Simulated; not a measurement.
zinc blende ZnS, (001) cell, strained to ZnSe -2.0% (held in plane at the lattice of ZnSe strained by -2 %): strain +3.21 and +3.21 % in plane, -3.80 % along the normal after relaxing.

```yaml
crystal:
  lattice:
    - [3.97289, 0.00000, 0.00000]
    - [0.00000, 3.97289, 0.00000]
    - [0.00000, 0.00000, 5.23700]
  atoms:
    - { symbol: Zn, position: [0.00000, 0.00000, 0.00000] }
    - { symbol: S, position: [0.50000, 0.00000, 0.25000] }
    - { symbol: Zn, position: [0.50000, 0.50000, 0.50000] }
    - { symbol: S, position: [0.00000, 0.50000, 0.75000] }
```

Values marked by level come from PBE (plane waves to 420 eV, PAW); r2SCAN (plane waves to 500 eV, PAW); PBE with spin-orbit coupling (plane waves to 420 eV, PAW); HSE06 (plane waves to 420 eV, PAW); HSE06 with spin-orbit coupling (plane waves to 420 eV, PAW). Geometries and values that name no level are of the first. Values not marked SOC have no spin–orbit coupling; PBE gaps are too small against experiment. Its k-point mesh 8×8×6, Fermi–Dirac width 0.01 eV. HSE06 ran on meshes of its own (5×5×4, 4×4×3); its edges and gaps are taken over the mesh and over extra points off it, mostly where PBE has its edges.

All levels ran on one geometry.

```csv
level,mesh,gap (eV),valence edge over the mean potential (eV),conduction edge (eV)
PBE,8×8×6,1.76,2.10,3.86
r2SCAN,8×8×6,2.30,1.82,4.12
HSE06,5×5×4,[?],[?],[?]
PBE+SOC,8×8×6,1.75,2.10,3.86
HSE06+SOC,4×4×3,[?],[?],[?]
```

Q: Complete the blanks.

A: 
- HSE06, gap (eV): 2.95
- HSE06, valence edge over the mean potential (eV): 1.38
- HSE06, conduction edge (eV): 4.33
- HSE06+SOC, gap (eV): 2.95
- HSE06+SOC, valence edge over the mean potential (eV): 1.39
- HSE06+SOC, conduction edge (eV): 4.34
